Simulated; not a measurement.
Consider a 32-atom cell of (Ga,Zn)(P,S) started in the zinc blende structure, site fractions Ga 0.250, Zn 0.750, P 0.250, S 0.750, short-range order -0.06 among the nearest mixed sites of the first mixed sublattice (0 is random, a negative value favours unlike neighbours), space group P1 at the end. Its start:

```xyz
32
Lattice="-5.5257 5.5195 5.5271 5.5158 -5.5226 5.5202 5.5259 5.5228 -5.5302" Properties=species:S:1:pos:R:3 pbc="T T T"
Zn     5.2657     2.7601    -2.7411
Zn     5.4845     0.0475    -0.0890
Ga     5.6874    -2.7395     2.5645
Zn     2.9507     5.4684    -2.7916
Zn    -0.0197    -0.0715     0.0652
Zn     2.7954     2.7133    -0.0858
Zn     2.7907     0.0181     2.7855
Zn     5.5407     2.7735     2.7986
Ga     2.6285    -2.6756     5.5642
Zn     0.0122     5.4969    -0.0281
Ga    -0.0646     2.6192     2.8431
Ga     2.7507     5.5222     2.6452
Zn    -0.0371     0.1017     5.5092
Zn     2.7872     2.7548     5.6839
Zn    -2.7629     5.6630     2.8607
Zn    -2.7628     2.7386     5.5065
S      1.4643    -1.3880     4.1395
S      6.9203     1.4572     1.3657
S      1.2989     4.1292    -1.4019
P     -1.4170     1.3999     4.1646
S      1.4087     1.4316     1.4494
S      4.0988     4.1316     1.4720
S      4.1896     1.3460     4.1152
S     -4.1527     4.1130     4.1596
S     -1.3135     4.0733     1.3158
S      1.3896     6.8302     1.3882
S      1.4150     4.1443     3.9802
S      3.9929    -4.0735     4.1623
P      1.3614     1.3047     6.8931
P      4.1800     4.1612    -4.2334
P      4.1635     1.3482    -1.3049
S      4.1447    -1.3636     1.4490
```

The mixing enthalpy is taken against the end members in the zinc blende type, relaxed in the same cell and mesh.

Computed with PBE (plane waves to 420 eV, PAW). Scalar-relativistic, without spin–orbit coupling; PBE gaps are too small against experiment. Its k-point mesh 3×3×3, Fermi–Dirac width 0.01 eV.

```csv
end member,weight,volume per atom (Å³),PBE gap (eV)
GaP,0.250,20.88,1.57
ZnS,0.750,20.19,2.01
```

Predict the alloy's volume, bond lengths, mixing enthalpy and gap.


* **volume per atom**: 20.68 Å³
* **S–Zn bonds (within 1.22 times the sum of covalent radii)**: 2.424 Å on average, from 2.329 to 2.607 (34)
* **P–Zn bonds (within 1.22 times the sum of covalent radii)**: 2.299 Å on average, from 2.259 to 2.338 (14)
* **Ga–S bonds (within 1.22 times the sum of covalent radii)**: 2.364 Å on average, from 2.298 to 2.490 (14)
* **Ga–P bonds (within 1.22 times the sum of covalent radii)**: 2.297 Å on average, from 2.297 to 2.297 (2)
* **mixing enthalpy per site of the first mixed sublattice**: 199 meV
* **departure of the mean lattice parameter from Vegard's line**: +0.5 %
* **PBE gap over the mesh and listed points off it**: 0.81 eV
